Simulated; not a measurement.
A structure of fluorite-type NiSi2 (0 0 1) on Si0.875Ge0.125, ordered (0 0 1), B on 2 of 2 substrate sites at each interface (film strained to the substrate, faces as cut) off equilibrium:

```yaml
crystal:
  lattice:
    - [5.50034, 0.00000, 0.06327]
    - [0.00000, 5.50034, -0.00921]
    - [2.60131, -2.80506, 22.05382]
  atoms:
    - { symbol: Ge, position: [0.01089, 0.09804, 0.13429] }
    - { symbol: Si, position: [0.51313, 0.59889, 0.13525] }
    - { symbol: Si, position: [0.22741, 0.87786, 0.19782] }
    - { symbol: Si, position: [0.72359, 0.38380, 0.19805] }
    - { symbol: B, position: [0.58979, 0.02947, 0.02715] }
    - { symbol: B, position: [0.08618, 0.52967, 0.03583] }
    - { symbol: Si, position: [0.79622, 0.80484, 0.07124] }
    - { symbol: Si, position: [0.31403, 0.30780, 0.07221] }
    - { symbol: Ge, position: [0.87267, 0.23019, 0.38483] }
    - { symbol: Si, position: [0.37389, 0.72846, 0.38327] }
    - { symbol: Si, position: [0.08795, 0.00509, 0.44924] }
    - { symbol: Si, position: [0.57811, 0.51435, 0.44874] }
    - { symbol: Si, position: [0.44058, 0.16416, 0.25951] }
    - { symbol: Si, position: [0.94092, 0.66468, 0.25964] }
    - { symbol: Si, position: [0.65529, 0.94418, 0.32111] }
    - { symbol: Si, position: [0.15952, 0.44843, 0.32105] }
    - { symbol: B, position: [0.33775, 0.26566, 0.48521] }
    - { symbol: B, position: [0.83366, 0.76178, 0.48451] }
    - { symbol: Ni, position: [0.06151, 0.59661, 0.74265] }
    - { symbol: Ni, position: [0.54513, 0.11494, 0.74350] }
    - { symbol: Ni, position: [0.61809, 0.54921, 0.62565] }
    - { symbol: Ni, position: [0.11093, 0.04188, 0.62562] }
    - { symbol: Ni, position: [0.94500, 0.68447, 0.97382] }
    - { symbol: Ni, position: [0.41496, 0.21697, 0.97382] }
    - { symbol: Ni, position: [0.49702, 0.67634, 0.85651] }
    - { symbol: Ni, position: [0.97054, 0.14738, 0.85689] }
    - { symbol: Si, position: [0.33950, 0.82032, 0.68175] }
    - { symbol: Si, position: [0.83925, 0.31875, 0.68163] }
    - { symbol: Si, position: [0.83819, 0.82273, 0.68422] }
    - { symbol: Si, position: [0.33890, 0.32177, 0.68075] }
    - { symbol: Si, position: [0.96083, 0.71664, 0.56529] }
    - { symbol: Si, position: [0.46265, 0.21871, 0.56635] }
    - { symbol: Si, position: [0.54446, 0.78817, 0.55135] }
    - { symbol: Si, position: [0.04595, 0.28594, 0.55124] }
    - { symbol: Si, position: [0.18989, 0.93925, 0.91876] }
    - { symbol: Si, position: [0.69359, 0.44096, 0.91790] }
    - { symbol: Si, position: [0.70388, 0.93206, 0.93024] }
    - { symbol: Si, position: [0.21283, 0.43232, 0.91516] }
    - { symbol: Si, position: [0.76889, 0.87881, 0.79764] }
    - { symbol: Si, position: [0.26629, 0.38142, 0.80242] }
    - { symbol: Si, position: [0.26959, 0.88645, 0.80099] }
    - { symbol: Si, position: [0.77295, 0.38766, 0.80119] }
```

Level of theory: PBE (plane waves to 420 eV, PAW). Spin–orbit coupling is left out; the runs are not spin-polarised. Its k-point mesh 5×5×1, Fermi–Dirac width 0.05 eV.

Q: What forces act on the atoms (eV/Å, in the order given), and what is the pressure?

A: 
```tsv
atom	Fx	Fy	Fz
Ge1	0.112	-0.045	0.197
Si2	0.007	-0.066	0.278
Si3	0.080	-0.066	-0.007
Si4	0.003	-0.027	0.012
B5	0.107	-0.144	-0.203
B6	0.333	-0.144	-1.010
Si7	-0.456	0.447	0.587
Si8	-0.484	0.363	0.922
Ge9	0.247	-0.039	-0.181
Si10	0.103	0.086	-0.080
Si11	-0.177	-0.231	-0.485
Si12	-0.235	-0.116	-0.381
Si13	0.040	-0.004	-0.030
Si14	0.087	-0.015	-0.003
Si15	-0.081	-0.075	0.034
Si16	0.000	-0.020	0.050
B17	0.383	0.115	0.338
B18	0.635	0.250	0.286
Ni19	-0.141	0.101	-0.043
Ni20	0.218	-0.339	-0.134
Ni21	0.143	-0.186	-0.353
Ni22	0.202	-0.111	-0.381
Ni23	-0.103	0.113	0.067
Ni24	0.486	-0.448	-0.354
Ni25	-0.379	-0.295	0.511
Ni26	0.250	0.413	0.514
Si27	-0.173	0.100	0.118
Si28	-0.230	0.098	0.130
Si29	-0.090	0.131	-0.346
Si30	-0.017	0.106	-0.001
Si31	0.735	-0.126	-0.289
Si32	0.683	-0.126	-0.288
Si33	-1.126	0.203	0.420
Si34	-1.171	0.122	0.450
Si35	0.147	-0.115	0.217
Si36	0.139	-0.072	0.268
Si37	-0.068	0.211	-0.901
Si38	0.040	-0.084	0.563
Si39	0.038	-0.003	0.178
Si40	0.022	-0.013	-0.178
Si41	-0.114	0.048	-0.237
Si42	-0.193	0.004	-0.259
```

Pressure: 0.18 GPa.
